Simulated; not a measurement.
A periodic model of amorphous La6B18O36: The frame is taken from the quench, at a set temperature of 300 K (mean kinetic temperature of the stretch 344 K), run with the CHGNet potential and a short-range wall. O atoms were pushed apart under 1.9 Å during the dynamics, to hinder bonds among them. The volume is set by the preparation, not predicted. It is a model cell: composition and starting density were chosen by hand, and all elements were melted together. The stretch lasted under a few ps.

```yaml
crystal:
  lattice:
    - [9.27977, 0.00000, 0.00000]
    - [0.00000, 9.27977, 0.00000]
    - [0.00000, 0.00000, 9.27977]
  atoms:
    - { symbol: La, position: [0.50677, 0.04023, 0.45089] }
    - { symbol: La, position: [0.51758, 0.56334, 0.76145] }
    - { symbol: La, position: [0.88709, 0.79993, 0.57261] }
    - { symbol: La, position: [0.22583, 0.23171, 0.12652] }
    - { symbol: La, position: [0.94028, 0.83013, 0.12376] }
    - { symbol: La, position: [0.23118, 0.64654, 0.36648] }
    - { symbol: B, position: [0.95532, 0.48144, 0.04537] }
    - { symbol: B, position: [0.16626, 0.61928, 0.72992] }
    - { symbol: B, position: [0.75265, 0.14420, 0.17469] }
    - { symbol: B, position: [0.77654, 0.05934, 0.75636] }
    - { symbol: B, position: [0.23576, 0.35467, 0.67169] }
    - { symbol: B, position: [0.49008, 0.04422, 0.05385] }
    - { symbol: B, position: [0.42465, 0.42234, 0.39958] }
    - { symbol: B, position: [0.67734, 0.31245, 0.36232] }
    - { symbol: B, position: [0.67938, 0.27457, 0.92871] }
    - { symbol: B, position: [0.78520, 0.63252, 0.88845] }
    - { symbol: B, position: [0.03243, 0.04284, 0.87486] }
    - { symbol: B, position: [0.39203, 0.16694, 0.79417] }
    - { symbol: B, position: [0.12033, 0.00366, 0.40999] }
    - { symbol: B, position: [0.56665, 0.77704, 0.04983] }
    - { symbol: B, position: [0.11418, 0.13853, 0.63475] }
    - { symbol: B, position: [0.29799, 0.68096, 0.98354] }
    - { symbol: B, position: [0.61279, 0.76609, 0.33184] }
    - { symbol: B, position: [0.88532, 0.49212, 0.32602] }
    - { symbol: O, position: [0.46861, 0.09334, 0.18376] }
    - { symbol: O, position: [0.23053, 0.63527, 0.85795] }
    - { symbol: O, position: [0.33020, 0.42520, 0.29015] }
    - { symbol: O, position: [0.91549, 0.57769, 0.93371] }
    - { symbol: O, position: [0.55050, 0.74951, 0.20272] }
    - { symbol: O, position: [0.75936, 0.63271, 0.73655] }
    - { symbol: O, position: [0.76279, 0.43584, 0.39276] }
    - { symbol: O, position: [0.33126, 0.31126, 0.77690] }
    - { symbol: O, position: [0.51172, 0.78787, 0.44338] }
    - { symbol: O, position: [0.42397, 0.51027, 0.52008] }
    - { symbol: O, position: [0.88790, 0.51888, 0.17147] }
    - { symbol: O, position: [0.73947, 0.19088, 0.32435] }
    - { symbol: O, position: [0.80768, 0.01598, 0.15932] }
    - { symbol: O, position: [0.40007, 0.12146, 0.94078] }
    - { symbol: O, position: [0.21349, 0.08936, 0.34691] }
    - { symbol: O, position: [0.09351, 0.14379, 0.78358] }
    - { symbol: O, position: [0.06011, 0.38487, 0.03351] }
    - { symbol: O, position: [0.44767, 0.70760, 0.96079] }
    - { symbol: O, position: [0.17011, 0.49330, 0.65753] }
    - { symbol: O, position: [0.05880, 0.02806, 0.55022] }
    - { symbol: O, position: [0.17285, 0.25324, 0.57556] }
    - { symbol: O, position: [0.41951, 0.09513, 0.67590] }
    - { symbol: O, position: [0.13373, 0.73330, 0.64673] }
    - { symbol: O, position: [0.71703, 0.98481, 0.64522] }
    - { symbol: O, position: [0.72300, 0.18772, 0.81425] }
    - { symbol: O, position: [0.70803, 0.71560, 0.98930] }
    - { symbol: O, position: [0.22248, 0.71376, 0.10122] }
    - { symbol: O, position: [0.53758, 0.31408, 0.39714] }
    - { symbol: O, position: [0.99975, 0.53709, 0.40329] }
    - { symbol: O, position: [0.09441, 0.02105, 0.00470] }
    - { symbol: O, position: [0.60283, 0.39493, 0.90513] }
    - { symbol: O, position: [0.70474, 0.24205, 0.07647] }
    - { symbol: O, position: [0.75469, 0.76215, 0.35713] }
    - { symbol: O, position: [0.56759, 0.92834, 0.01799] }
    - { symbol: O, position: [0.06808, 0.87591, 0.35357] }
    - { symbol: O, position: [0.89987, 0.98526, 0.82356] }
```

Method: PBE, scalar-relativistic without spin-orbit coupling (plane waves to 420 eV, PAW). Sampling: the zone centre alone; Fermi-Dirac width 0.02 eV; no spin polarisation.

Question: What static pressure (without the ions' kinetic part) does the frame have on this sampling and cutoff?

Answer: -0.68 GPa

Question: Give the DFT forces beside those of the CHGNet potential, and the mean absolute difference of the components.

Answer: 
```json
[
 {"atom": "La1", "Fx": "-0.11", "Fy": "-0.38", "Fz": "0.29", "Fx CHGNet": "-0.15", "Fy CHGNet": "-0.25", "Fz CHGNet": "0.15"},
 {"atom": "La2", "Fx": "-0.48", "Fy": "-0.41", "Fz": "-1.11", "Fx CHGNet": "-0.41", "Fy CHGNet": "-0.38", "Fz CHGNet": "-0.98"},
 {"atom": "La3", "Fx": "0.42", "Fy": "-0.38", "Fz": "-0.18", "Fx CHGNet": "0.34", "Fy CHGNet": "-0.35", "Fz CHGNet": "-0.20"},
 {"atom": "La4", "Fx": "0.63", "Fy": "-0.92", "Fz": "0.08", "Fx CHGNet": "0.36", "Fy CHGNet": "-0.69", "Fz CHGNet": "-0.02"},
 {"atom": "La5", "Fx": "0.20", "Fy": "-0.66", "Fz": "0.14", "Fx CHGNet": "0.14", "Fy CHGNet": "-0.49", "Fz CHGNet": "0.07"},
 {"atom": "La6", "Fx": "-0.18", "Fy": "0.63", "Fz": "0.57", "Fx CHGNet": "-0.13", "Fy CHGNet": "0.61", "Fz CHGNet": "0.60"},
 {"atom": "B7", "Fx": "0.29", "Fy": "0.50", "Fz": "0.46", "Fx CHGNet": "0.16", "Fy CHGNet": "0.40", "Fz CHGNet": "0.28"},
 {"atom": "B8", "Fx": "0.45", "Fy": "1.41", "Fz": "-1.24", "Fx CHGNet": "0.23", "Fy CHGNet": "1.70", "Fz CHGNet": "-0.88"},
 {"atom": "B9", "Fx": "-0.40", "Fy": "0.67", "Fz": "0.88", "Fx CHGNet": "-0.35", "Fy CHGNet": "0.84", "Fz CHGNet": "0.96"},
 {"atom": "B10", "Fx": "-0.29", "Fy": "-0.58", "Fz": "0.82", "Fx CHGNet": "-0.07", "Fy CHGNet": "-0.18", "Fz CHGNet": "0.71"},
 {"atom": "B11", "Fx": "-1.97", "Fy": "0.51", "Fz": "-0.27", "Fx CHGNet": "-1.35", "Fy CHGNet": "0.59", "Fz CHGNet": "-0.42"},
 {"atom": "B12", "Fx": "-0.94", "Fy": "-0.63", "Fz": "-1.57", "Fx CHGNet": "-0.85", "Fy CHGNet": "-0.14", "Fz CHGNet": "-1.92"},
 {"atom": "B13", "Fx": "1.57", "Fy": "-0.21", "Fz": "1.69", "Fx CHGNet": "1.61", "Fy CHGNet": "-0.33", "Fz CHGNet": "1.52"},
 {"atom": "B14", "Fx": "1.56", "Fy": "4.03", "Fz": "0.89", "Fx CHGNet": "1.44", "Fy CHGNet": "3.66", "Fz CHGNet": "0.82"},
 {"atom": "B15", "Fx": "0.27", "Fy": "-0.60", "Fz": "0.73", "Fx CHGNet": "0.07", "Fy CHGNet": "-0.51", "Fz CHGNet": "0.64"},
 {"atom": "B16", "Fx": "0.06", "Fy": "1.25", "Fz": "-0.67", "Fx CHGNet": "0.04", "Fy CHGNet": "0.87", "Fz CHGNet": "-0.55"},
 {"atom": "B17", "Fx": "-0.32", "Fy": "0.87", "Fz": "0.07", "Fx CHGNet": "-0.34", "Fy CHGNet": "0.59", "Fz CHGNet": "-0.10"},
 {"atom": "B18", "Fx": "-0.41", "Fy": "-0.14", "Fz": "0.68", "Fx CHGNet": "-0.31", "Fy CHGNet": "0.11", "Fz CHGNet": "0.77"},
 {"atom": "B19", "Fx": "-0.99", "Fy": "-0.75", "Fz": "0.16", "Fx CHGNet": "-0.81", "Fy CHGNet": "-0.88", "Fz CHGNet": "0.14"},
 {"atom": "B20", "Fx": "0.05", "Fy": "0.29", "Fz": "0.21", "Fx CHGNet": "0.24", "Fy CHGNet": "0.20", "Fz CHGNet": "0.13"},
 {"atom": "B21", "Fx": "-1.53", "Fy": "-0.94", "Fz": "1.24", "Fx CHGNet": "-1.09", "Fy CHGNet": "-1.11", "Fz CHGNet": "1.24"},
 {"atom": "B22", "Fx": "-0.22", "Fy": "1.47", "Fz": "0.04", "Fx CHGNet": "-0.05", "Fy CHGNet": "0.98", "Fz CHGNet": "0.20"},
 {"atom": "B23", "Fx": "-0.91", "Fy": "-0.63", "Fz": "1.00", "Fx CHGNet": "-0.80", "Fy CHGNet": "-0.29", "Fz CHGNet": "1.31"},
 {"atom": "B24", "Fx": "0.52", "Fy": "0.43", "Fz": "-0.52", "Fx CHGNet": "0.26", "Fy CHGNet": "0.18", "Fz CHGNet": "-0.45"},
 {"atom": "O25", "Fx": "-0.82", "Fy": "0.76", "Fz": "1.77", "Fx CHGNet": "-0.80", "Fy CHGNet": "0.72", "Fz CHGNet": "1.88"},
 {"atom": "O26", "Fx": "1.27", "Fy": "-0.54", "Fz": "1.65", "Fx CHGNet": "1.19", "Fy CHGNet": "-0.48", "Fz CHGNet": "1.40"},
 {"atom": "O27", "Fx": "-0.37", "Fy": "-0.06", "Fz": "-0.44", "Fx CHGNet": "-0.43", "Fy CHGNet": "-0.06", "Fz CHGNet": "-0.38"},
 {"atom": "O28", "Fx": "0.53", "Fy": "-0.34", "Fz": "-0.63", "Fx CHGNet": "0.19", "Fy CHGNet": "-0.28", "Fz CHGNet": "-0.52"},
 {"atom": "O29", "Fx": "-0.92", "Fy": "-0.54", "Fz": "-2.41", "Fx CHGNet": "-0.94", "Fy CHGNet": "-0.53", "Fz CHGNet": "-2.46"},
 {"atom": "O30", "Fx": "-0.25", "Fy": "0.24", "Fz": "1.79", "Fx CHGNet": "-0.11", "Fy CHGNet": "0.32", "Fz CHGNet": "1.50"},
 {"atom": "O31", "Fx": "-0.53", "Fy": "-0.78", "Fz": "-0.96", "Fx CHGNet": "-0.34", "Fy CHGNet": "-0.66", "Fz CHGNet": "-0.75"},
 {"atom": "O32", "Fx": "0.25", "Fy": "1.05", "Fz": "0.17", "Fx CHGNet": "-0.08", "Fy CHGNet": "0.86", "Fz CHGNet": "0.10"},
 {"atom": "O33", "Fx": "-0.19", "Fy": "1.01", "Fz": "0.28", "Fx CHGNet": "-0.28", "Fy CHGNet": "0.79", "Fz CHGNet": "0.07"},
 {"atom": "O34", "Fx": "-0.52", "Fy": "-0.57", "Fz": "-1.28", "Fx CHGNet": "-0.54", "Fy CHGNet": "-0.56", "Fz CHGNet": "-0.99"},
 {"atom": "O35", "Fx": "-0.79", "Fy": "-0.15", "Fz": "1.74", "Fx CHGNet": "-0.71", "Fy CHGNet": "-0.03", "Fz CHGNet": "1.63"},
 {"atom": "O36", "Fx": "0.79", "Fy": "-2.47", "Fz": "-1.14", "Fx CHGNet": "0.76", "Fy CHGNet": "-2.37", "Fz CHGNet": "-1.08"},
 {"atom": "O37", "Fx": "0.66", "Fy": "-0.47", "Fz": "-0.25", "Fx CHGNet": "0.72", "Fy CHGNet": "-0.71", "Fz CHGNet": "-0.31"},
 {"atom": "O38", "Fx": "0.50", "Fy": "0.69", "Fz": "-0.25", "Fx CHGNet": "0.54", "Fy CHGNet": "0.24", "Fz CHGNet": "-0.01"},
 {"atom": "O39", "Fx": "0.96", "Fy": "0.56", "Fz": "-0.66", "Fx CHGNet": "1.03", "Fy CHGNet": "0.71", "Fz CHGNet": "-0.59"},
 {"atom": "O40", "Fx": "0.41", "Fy": "-0.46", "Fz": "-0.85", "Fx CHGNet": "0.27", "Fy CHGNet": "-0.34", "Fz CHGNet": "-0.71"},
 {"atom": "O41", "Fx": "0.10", "Fy": "-0.44", "Fz": "0.06", "Fx CHGNet": "0.21", "Fy CHGNet": "-0.34", "Fz CHGNet": "-0.07"},
 {"atom": "O42", "Fx": "-0.51", "Fy": "-0.55", "Fz": "0.52", "Fx CHGNet": "-0.35", "Fy CHGNet": "-0.35", "Fz CHGNet": "0.41"},
 {"atom": "O43", "Fx": "1.00", "Fy": "-3.85", "Fz": "0.01", "Fx CHGNet": "0.92", "Fy CHGNet": "-3.74", "Fz CHGNet": "-0.05"},
 {"atom": "O44", "Fx": "0.39", "Fy": "0.21", "Fz": "0.11", "Fx CHGNet": "0.17", "Fy CHGNet": "0.28", "Fz CHGNet": "0.26"},
 {"atom": "O45", "Fx": "1.67", "Fy": "2.45", "Fz": "-0.06", "Fx CHGNet": "1.34", "Fy CHGNet": "2.26", "Fz CHGNet": "-0.17"},
 {"atom": "O46", "Fx": "0.28", "Fy": "-0.60", "Fz": "-0.58", "Fx CHGNet": "0.20", "Fy CHGNet": "-0.67", "Fz CHGNet": "-0.53"},
 {"atom": "O47", "Fx": "-1.10", "Fy": "0.87", "Fz": "-0.57", "Fx CHGNet": "-1.00", "Fy CHGNet": "0.65", "Fz CHGNet": "-0.75"},
 {"atom": "O48", "Fx": "0.41", "Fy": "0.84", "Fz": "-0.16", "Fx CHGNet": "0.28", "Fy CHGNet": "0.55", "Fz CHGNet": "-0.18"},
 {"atom": "O49", "Fx": "0.45", "Fy": "-0.59", "Fz": "-0.30", "Fx CHGNet": "0.51", "Fy CHGNet": "-0.71", "Fz CHGNet": "-0.31"},
 {"atom": "O50", "Fx": "0.33", "Fy": "-0.64", "Fz": "-0.49", "Fx CHGNet": "0.21", "Fy CHGNet": "-0.52", "Fz CHGNet": "-0.43"},
 {"atom": "O51", "Fx": "-0.41", "Fy": "-0.46", "Fz": "1.16", "Fx CHGNet": "-0.31", "Fy CHGNet": "-0.28", "Fz CHGNet": "0.97"},
 {"atom": "O52", "Fx": "-1.85", "Fy": "-0.12", "Fz": "0.24", "Fx CHGNet": "-1.95", "Fy CHGNet": "-0.01", "Fz CHGNet": "0.23"},
 {"atom": "O53", "Fx": "0.10", "Fy": "0.71", "Fz": "-0.40", "Fx CHGNet": "0.18", "Fy CHGNet": "0.68", "Fz CHGNet": "-0.24"},
 {"atom": "O54", "Fx": "-0.96", "Fy": "-0.52", "Fz": "-0.05", "Fx CHGNet": "-0.82", "Fy CHGNet": "-0.44", "Fz CHGNet": "0.16"},
 {"atom": "O55", "Fx": "0.30", "Fy": "0.20", "Fz": "-0.36", "Fx CHGNet": "0.21", "Fy CHGNet": "0.30", "Fz CHGNet": "-0.25"},
 {"atom": "O56", "Fx": "0.21", "Fy": "0.44", "Fz": "-1.07", "Fx CHGNet": "0.24", "Fy CHGNet": "0.35", "Fz CHGNet": "-1.03"},
 {"atom": "O57", "Fx": "1.69", "Fy": "0.54", "Fz": "0.13", "Fx CHGNet": "1.75", "Fy CHGNet": "0.40", "Fz CHGNet": "0.19"},
 {"atom": "O58", "Fx": "0.13", "Fy": "-0.28", "Fz": "-1.22", "Fx CHGNet": "0.10", "Fy CHGNet": "-0.40", "Fz CHGNet": "-1.02"},
 {"atom": "O59", "Fx": "-0.27", "Fy": "-0.86", "Fz": "-0.25", "Fx CHGNet": "-0.29", "Fy CHGNet": "-0.71", "Fz CHGNet": "-0.27"},
 {"atom": "O60", "Fx": "-0.20", "Fy": "-0.11", "Fz": "0.33", "Fx CHGNet": "-0.26", "Fy CHGNet": "-0.02", "Fz CHGNet": "0.24"}
]
```
(forces in eV/Å)
Mean absolute difference 0.136 eV/Å against an r.m.s. DFT component of 0.91 eV/Å.
